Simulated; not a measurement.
Defect: Al vacancy in Al2Cu (I4/mcm), neutral cell. The step: one Al atom jumps into the vacancy from a nearby Al site; the atom moves 2.56 Å along (0.31, -0.29, 0.00) of the unit cell; the moving atom starts with neighbours 2 Al at 2.98, 2 Al at 3.07, 2 Al at 3.08, Al at 3.17, Al at 3.22, Al at 3.29, Al at 3.30; 4 Cu at 2.58 Å and ends with 2 Al at 2.98, 2 Al at 3.07, 2 Al at 3.08, Al at 3.17, Al at 3.22, Al at 3.29, Al at 3.30; 4 Cu at 2.58 Å. A PBE band (plane-wave PAW, a 2×3×2 k-point mesh shifted by half a step, 48 host sites, 17 SCF runs with any check of the saddle's order, static, no finite-size correction) gives a forward barrier of 0.38 eV. The saddle point's order was not checked, and it lies on a symmetry element of the cell, where a band can be held. Forms of the defect that were not tried may lie lower.

Single points at the band's start and saddle point can refine it. Rough cost of one point, in units of the band's mean SCF on the same machine:

```
Level                                                          Cost of one point
-------------------------------------------------------------  -----------------
PBE, a 3×5×3 k-point mesh shifted by half a step                         about 4
r2SCAN at 500 eV, a 2×3×2 k-point mesh shifted by half a step            about 2
```

Problem. Which of these move the barrier by more than 0.1 eV, and how far does each move it?

Solution. PBE, a 3×5×3 k-point mesh shifted by half a step: +0.04 eV; r2SCAN at 500 eV, a 2×3×2 k-point mesh shifted by half a step: +0.14 eV. Each functional is compared with PBE at the same k-points.

The program is an electronic-structure code.
